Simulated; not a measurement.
This concerns the energy of the reaction as written. Reaction: cell B → cell A + O2 (gas). Negative: the products are lower in energy.

Cell A: a slab of SiO2 (quartz, P3₂21) cut along (1 0 -1 1), 96 atoms, oblique cell of 14.91 × 10.04 Å (141.0 Å²), symmetry P1 within 0.02 Å, 8.0 Å thick under 16 Å of vacuum, in-plane vectors held at the crystal's; planes from bottom to top: H8O8 | Si8O8 | Si4O12 × 2 | Si8O8 | H4O4 × 2, its two faces unlike (dipole correction applied); added, foreign or displaced atoms, below the bottom plane and within the planes: 16 times H bound to 1 O at 0.97 Å; spin state with PBE: run without spin, k-point mesh 2×3×1.
```
CELL_PARAMETERS angstrom
     14.91039     0.00000     0.00000
     -3.38280     9.45698     0.00000
      0.00000     0.00000    24.27366
ATOMIC_POSITIONS crystal
  Si 0.43657 0.16406 0.42989
  Si 0.13756 0.16149 0.46490
  Si 0.23043 0.45661 0.41214
  O  0.40476 0.25217 0.47832
  O  0.02410 0.11548 0.45227
  O  0.18982 0.33176 0.45817
  O  0.34559 0.02316 0.41564
  O  0.18336 0.07943 0.42107
  O  0.46480 0.25773 0.37361
  Si 0.11887 0.00211 0.57706
  Si 0.32373 0.00293 0.59672
  Si 0.41623 0.30264 0.54236
  O  0.08050 0.07267 0.62928
  O  0.20692 0.44822 0.59468
  O  0.36467 0.17158 0.58337
  O  0.02955 0.36473 0.55837
  O  0.36605 0.42257 0.54990
  O  0.15460 0.11751 0.52738
  Si 0.43657 0.66406 0.42989
  Si 0.13756 0.66149 0.46490
  Si 0.23043 0.95661 0.41214
  O  0.40476 0.75217 0.47832
  O  0.02410 0.61548 0.45227
  O  0.18982 0.83176 0.45817
  O  0.34559 0.52316 0.41564
  O  0.18336 0.57943 0.42107
  O  0.46480 0.75773 0.37361
  Si 0.11887 0.50211 0.57706
  Si 0.32373 0.50293 0.59672
  Si 0.41623 0.80264 0.54236
  O  0.08050 0.57267 0.62928
  O  0.20692 0.94822 0.59468
  O  0.36467 0.67158 0.58337
  O  0.02955 0.86473 0.55837
  O  0.36605 0.92257 0.54990
  O  0.15460 0.61751 0.52738
  Si 0.93657 0.16406 0.42989
  Si 0.63756 0.16149 0.46490
  Si 0.73043 0.45661 0.41214
  O  0.90476 0.25217 0.47832
  O  0.52410 0.11548 0.45227
  O  0.68982 0.33176 0.45817
  O  0.84559 0.02316 0.41564
  O  0.68336 0.07943 0.42107
  O  0.96480 0.25773 0.37361
  Si 0.61887 0.00211 0.57706
  Si 0.82373 0.00293 0.59672
  Si 0.91623 0.30264 0.54236
  O  0.58050 0.07267 0.62928
  O  0.70692 0.44822 0.59468
  O  0.86467 0.17158 0.58337
  O  0.52955 0.36473 0.55837
  O  0.86605 0.42257 0.54990
  O  0.65460 0.11751 0.52738
  Si 0.93657 0.66406 0.42989
  Si 0.63756 0.66149 0.46490
  Si 0.73043 0.95661 0.41214
  O  0.90476 0.75217 0.47832
  O  0.52410 0.61548 0.45227
  O  0.68982 0.83176 0.45817
  O  0.84559 0.52316 0.41564
  O  0.68336 0.57943 0.42107
  O  0.96480 0.75773 0.37361
  Si 0.61887 0.50211 0.57706
  Si 0.82373 0.50293 0.59672
  Si 0.91623 0.80264 0.54236
  O  0.58050 0.57267 0.62928
  O  0.70692 0.94822 0.59468
  O  0.86467 0.67158 0.58337
  O  0.52955 0.86473 0.55837
  O  0.86605 0.92257 0.54990
  O  0.65460 0.61751 0.52738
  O  0.19213 0.39243 0.35067
  H  0.22319 0.33221 0.33370
  H  0.53137 0.29977 0.36311
  O  0.35229 0.96964 0.65884
  H  0.42036 0.99381 0.66515
  H  0.11731 0.17018 0.63787
  O  0.19213 0.89243 0.35067
  H  0.22319 0.83221 0.33370
  H  0.53137 0.79977 0.36311
  O  0.35229 0.46964 0.65884
  H  0.42036 0.49381 0.66515
  H  0.11731 0.67018 0.63787
  O  0.69213 0.39243 0.35067
  H  0.72319 0.33221 0.33370
  H  0.03137 0.29977 0.36311
  O  0.85229 0.96964 0.65884
  H  0.92036 0.99381 0.66515
  H  0.61731 0.17018 0.63787
  O  0.69213 0.89243 0.35067
  H  0.72319 0.83221 0.33370
  H  0.03137 0.79977 0.36311
  O  0.85229 0.46964 0.65884
  H  0.92036 0.49381 0.66515
  H  0.61731 0.67018 0.63787
```

Cell B: a slab of SiO2 (quartz, P3₂21) cut along (1 0 -1 1), 98 atoms, oblique cell of 14.91 × 10.04 Å (141.0 Å²), symmetry P1 within 0.02 Å, 9.0 Å thick under 17 Å of vacuum, in-plane vectors held at the crystal's; planes from bottom to top: H4O4 × 2 | Si12O16 | O4 × 2 | Si12H2O20 | H6O6, its two faces unlike (dipole correction applied); added, foreign or displaced atoms, above the top plane and below the bottom plane and within the planes: four times O bound to 2 Si at 1.64 Å; two times O bound to 2 Si at 1.62 Å; 14 times H bound to 1 O at 0.97 Å; two times H bound to 1 O at 0.99 Å; O with no bond to the solid, its nearest contact O···O 2.28 Å; O with no bond to the solid, its nearest contact O···O 2.29 Å; spin state with PBE: moments up on 1 and down on 1 atoms, net moment 0.0 μB a cell, k-point mesh 2×3×1.
```yaml
crystal:
  lattice:
    - [14.91039, 0.00000, 0.00000]
    - [-3.38280, 9.45698, 0.00000]
    - [0.00000, 0.00000, 25.81307]
  atoms:
    - { symbol: Si, position: [0.42530, 0.16613, 0.40845] }
    - { symbol: Si, position: [0.12435, 0.12390, 0.43335] }
    - { symbol: Si, position: [0.22421, 0.42317, 0.38251] }
    - { symbol: O, position: [0.40812, 0.24963, 0.45946] }
    - { symbol: O, position: [0.01220, 0.10413, 0.42654] }
    - { symbol: O, position: [0.19260, 0.28385, 0.41994] }
    - { symbol: O, position: [0.33128, 0.02954, 0.39807] }
    - { symbol: O, position: [0.14595, 0.01017, 0.39397] }
    - { symbol: O, position: [0.44063, 0.26750, 0.35725] }
    - { symbol: Si, position: [0.11844, 0.00007, 0.54657] }
    - { symbol: Si, position: [0.31960, 0.99822, 0.56678] }
    - { symbol: Si, position: [0.41297, 0.29976, 0.51917] }
    - { symbol: O, position: [0.09734, 0.09316, 0.59359] }
    - { symbol: O, position: [0.20637, 0.46122, 0.55795] }
    - { symbol: O, position: [0.35582, 0.16870, 0.55680] }
    - { symbol: O, position: [0.03001, 0.37254, 0.52917] }
    - { symbol: O, position: [0.36490, 0.42251, 0.52468] }
    - { symbol: O, position: [0.14661, 0.08972, 0.49259] }
    - { symbol: Si, position: [0.42440, 0.65837, 0.40931] }
    - { symbol: Si, position: [0.12750, 0.62798, 0.42510] }
    - { symbol: Si, position: [0.22512, 0.93630, 0.37883] }
    - { symbol: O, position: [0.40269, 0.75229, 0.45596] }
    - { symbol: O, position: [0.01575, 0.61136, 0.41879] }
    - { symbol: O, position: [0.19723, 0.78282, 0.40716] }
    - { symbol: O, position: [0.33044, 0.52088, 0.39991] }
    - { symbol: O, position: [0.14620, 0.50503, 0.38924] }
    - { symbol: O, position: [0.44658, 0.74875, 0.35538] }
    - { symbol: Si, position: [0.12027, 0.51534, 0.53881] }
    - { symbol: Si, position: [0.32059, 0.50854, 0.56507] }
    - { symbol: Si, position: [0.41699, 0.80637, 0.51542] }
    - { symbol: O, position: [0.09051, 0.60960, 0.58290] }
    - { symbol: O, position: [0.20333, 0.93595, 0.56137] }
    - { symbol: O, position: [0.36961, 0.67710, 0.55554] }
    - { symbol: O, position: [0.02362, 0.86185, 0.53858] }
    - { symbol: O, position: [0.36613, 0.92559, 0.52242] }
    - { symbol: O, position: [0.15230, 0.60619, 0.48525] }
    - { symbol: Si, position: [0.92448, 0.15873, 0.40991] }
    - { symbol: Si, position: [0.62740, 0.12847, 0.42468] }
    - { symbol: Si, position: [0.72560, 0.43725, 0.37880] }
    - { symbol: O, position: [0.90271, 0.25168, 0.45687] }
    - { symbol: O, position: [0.51566, 0.11165, 0.41812] }
    - { symbol: O, position: [0.69724, 0.28320, 0.40673] }
    - { symbol: O, position: [0.83056, 0.02139, 0.40021] }
    - { symbol: O, position: [0.64640, 0.00553, 0.38896] }
    - { symbol: O, position: [0.94676, 0.25018, 0.35622] }
    - { symbol: Si, position: [0.61970, 0.01554, 0.53831] }
    - { symbol: Si, position: [0.81989, 0.00819, 0.56547] }
    - { symbol: Si, position: [0.91715, 0.30610, 0.51629] }
    - { symbol: O, position: [0.58923, 0.10890, 0.58249] }
    - { symbol: O, position: [0.70296, 0.43649, 0.56137] }
    - { symbol: O, position: [0.87005, 0.17679, 0.55647] }
    - { symbol: O, position: [0.52360, 0.36099, 0.53775] }
    - { symbol: O, position: [0.86604, 0.42506, 0.52324] }
    - { symbol: O, position: [0.65189, 0.10705, 0.48492] }
    - { symbol: Si, position: [0.92560, 0.66633, 0.40911] }
    - { symbol: Si, position: [0.62434, 0.62435, 0.43320] }
    - { symbol: Si, position: [0.72449, 0.92377, 0.38251] }
    - { symbol: O, position: [0.90845, 0.74955, 0.46021] }
    - { symbol: O, position: [0.51216, 0.60418, 0.42620] }
    - { symbol: O, position: [0.69250, 0.78442, 0.41994] }
    - { symbol: O, position: [0.83147, 0.53003, 0.39860] }
    - { symbol: O, position: [0.64627, 0.51087, 0.39386] }
    - { symbol: O, position: [0.94121, 0.76806, 0.35800] }
    - { symbol: Si, position: [0.61787, 0.49980, 0.54627] }
    - { symbol: Si, position: [0.81914, 0.49803, 0.56731] }
    - { symbol: Si, position: [0.91311, 0.79978, 0.51990] }
    - { symbol: O, position: [0.59548, 0.59177, 0.59331] }
    - { symbol: O, position: [0.70593, 0.96195, 0.55757] }
    - { symbol: O, position: [0.85616, 0.66860, 0.55754] }
    - { symbol: O, position: [0.52987, 0.87240, 0.52836] }
    - { symbol: O, position: [0.86455, 0.92200, 0.52536] }
    - { symbol: O, position: [0.64642, 0.59026, 0.49250] }
    - { symbol: O, position: [0.21837, 0.38073, 0.32125] }
    - { symbol: H, position: [0.26263, 0.33587, 0.30901] }
    - { symbol: H, position: [0.49407, 0.35566, 0.35833] }
    - { symbol: O, position: [0.34399, 0.96176, 0.62552] }
    - { symbol: H, position: [0.41039, 0.99790, 0.63582] }
    - { symbol: H, position: [0.15312, 0.16080, 0.61107] }
    - { symbol: O, position: [0.21783, 0.92102, 0.31580] }
    - { symbol: H, position: [0.25741, 0.87471, 0.29904] }
    - { symbol: H, position: [0.49979, 0.83721, 0.35574] }
    - { symbol: O, position: [0.33842, 0.47351, 0.62610] }
    - { symbol: H, position: [0.40340, 0.48509, 0.63625] }
    - { symbol: H, position: [0.12168, 0.71170, 0.58093] }
    - { symbol: O, position: [0.71922, 0.42323, 0.31572] }
    - { symbol: H, position: [0.75898, 0.37710, 0.29903] }
    - { symbol: H, position: [0.00008, 0.33853, 0.35678] }
    - { symbol: O, position: [0.83576, 0.97182, 0.62665] }
    - { symbol: H, position: [0.90025, 0.98252, 0.63746] }
    - { symbol: H, position: [0.62004, 0.21107, 0.58062] }
    - { symbol: O, position: [0.71925, 0.88135, 0.32127] }
    - { symbol: H, position: [0.76367, 0.83654, 0.30921] }
    - { symbol: H, position: [0.99475, 0.85611, 0.35918] }
    - { symbol: O, position: [0.84233, 0.46091, 0.62622] }
    - { symbol: H, position: [0.90854, 0.49713, 0.63685] }
    - { symbol: H, position: [0.65088, 0.65922, 0.61118] }
    - { symbol: O, position: [0.76477, 0.73867, 0.64740] }
    - { symbol: O, position: [0.26784, 0.24007, 0.64687] }
```

Reference: an isolated O2 molecule (triplet) in a box of 11 × 11 × 13 Å.

All numbers come from an electronic-structure code, plane waves with PAW, the program's default PAW set, cutoff 420 eV, 500 eV for r2SCAN. The structures are at rest with PBE, within the held lattices; other levels are single points on them. HSE06 runs on coarser k-point meshes, mended by the PBE difference between the two meshes. Neutral cells; Fermi-Dirac smearing of at most 0.05 eV in the solids, energies taken to zero width. The lattices are those relaxed with PBE, so at other levels the solids can be strained, which adds to the spread. Larger cells are relaxed from a start prepared with the learned potential CHGNet, on a coarser mesh till forces fall under 0.03 eV/Å, which some starts already meet. A dispersion term (D3(BJ), or D4 for r2SCAN) was computed beside these levels and is taken off wherever the name lacks it. The PAW files were made for PBE and serve at the other functionals too. Space groups of crystals are read within 0.01 Å. Nuclei at rest; no vibrational terms. Cells are local rest points, mostly with their start's symmetry. No search over spin orders was made beyond those shown. Values are for these cell sizes.

**Question.** Predict the value from r2SCAN.

**Answer.** -5.25 eV, for cell B → cell A + O2 (gas).

**Question.** List the value at the remaining levels and say how far they part.

**Answer.** 
```json
[
 {"Functional": "PBE", "value (eV)": "-5.61", "less r2SCAN": "-0.36"},
 {"Functional": "HSE06", "value (eV)": "-5.16", "less r2SCAN": "0.09"}
]
```

The levels shown span 0.45 eV, from PBE (-5.61) to HSE06 (-5.16).
